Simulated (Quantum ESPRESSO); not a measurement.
Convergence study of the plane-wave cutoff for PtAl2 (I4mm, 3 atoms in the cell)

```xyz
3
Lattice="0.0000 2.9639 2.9639 2.9639 0.0000 2.9639 2.9639 2.9639 0.0000" Properties=species:S:1:pos:R:3 pbc="T T T"
Al     1.4819     1.4819     1.4819
Al     4.4458     4.4458     4.4458
Pt     0.0000     0.0000     0.0500
```

Method of the run: PBE, PSlibrary ultrasoft (PBE) pseudopotentials (plane waves; Quantum ESPRESSO 7.5).

Base settings: ecutwfc = 45 Ry; ecutrho = 450 Ry; occupations = smearing; smearing = gauss; degauss = 0.0073499 Ry; potentials = {Al: Al.pbe-n-rrkjus_psl.1.0.0.UPF, Pt: Pt.pbe-n-rrkjus_psl.1.0.0.UPF}; K_POINTS = automatic 4 4 4 0 0 0; conv_thr = 1e-11 Ry; mixing_beta = 0.3.

Moved along: ecutrho.

The second cell is the first with its lattice scaled by 0.98.

The mesh stays at the base's, so the ladder's end is converged at best in this setting alone.

Only quantities that move along the ladder and can be compared are tabulated.

The count of work is k-points × plane waves × bands × iterations; it is no time. 

The starting cell has typed, rounded lattice constants, without a prior relaxation at this level. Its lattice was rescaled by up to half a per cent. One atom was moved a little off its site on purpose. Spin polarisation is off. Without a gap this mesh is coarse (it stands for a supercell whose shortest vector is 17 Å).

| ecutwfc | free energy less the last step's (meV/atom) | energy of the compressed cell less the first (meV/atom) | pressure (GPa) | largest difference of a force vector from the last step's (eV/Å) | count of work / last |
|---|---|---|---|---|---|
| 15.5 Ry | 475.60 | 26.80 | -18.99 | 0.037 | 0.053 |
| 18 Ry | 156.51 | 40.93 | -6.05 | 0.003 | 0.074 |
| 20 Ry | 65.10 | 45.59 | -0.67 | 0.009 | 0.081 |
| 22 Ry | 37.65 | 46.29 | 1.68 | 0.008 | 0.12 |
| 25 Ry | 30.85 | 44.19 | 2.09 | 0.004 | 0.16 |
| 27 Ry | 26.15 | 43.43 | 1.76 | 0.003 | 0.19 |
| 31 Ry | 13.26 | 42.39 | 1.53 | 0.001 | 0.19 |
| 36 Ry | 4.05 | 42.14 | 1.89 | 0.000 | 0.22 |
| 40 Ry | 2.66 | 42.21 | 2.05 | 0.000 | 0.36 |
| 45 Ry | 2.27 | 42.17 | 2.03 | 0.000 | 0.38 |
| 50 Ry | 1.41 | 42.15 | 2.01 | 0.000 | 0.42 |
| 54 Ry | 0.83 | 42.13 | 2.03 | 0.000 | 0.45 |
| 61 Ry | 0.51 | 42.14 | 2.06 | 0.000 | 0.68 |
| 68 Ry | 0.42 | 42.13 | 2.05 | 0.000 | 0.64 |
| 79 Ry | 0.15 | 42.13 | 2.05 | 0.000 | 0.77 |
| 90 Ry | 0.09 | 42.13 | 2.06 | 0.000 | 0.96 |
| 108 Ry | 0.00 | 42.12 | 2.06 | 0.000 | 1.0 |

Coarsest ecutwfc that holds the forces within 0.01 eV/Å of the last step, with all finer ones: 18 Ry, at 0.074 of the last step's count of work; the step before is off by 0.037 eV/Å.

Coarsest ecutwfc that holds the energy of the compressed cell less the first within 0.2 meV/atom of the last step, with all finer ones: 36 Ry, at 0.22 of the last step's count of work; the step before is off by 0.26 meV/atom.

Coarsest ecutwfc that holds the pressure within 0.2 GPa of the last step, with all finer ones: 36 Ry, at 0.22 of the last step's count of work; the step before is off by 0.53 GPa.

The energy difference between the two cells stays within 1 meV/atom of the last step's from 31 Ry on, the total only from 54 Ry on: much of the error is common to both cells and cancels.

At the lowest cutoff the pressure lies 21.0 GPa under the last step's, the usual sign of Pulay stress in an incomplete plane-wave basis.
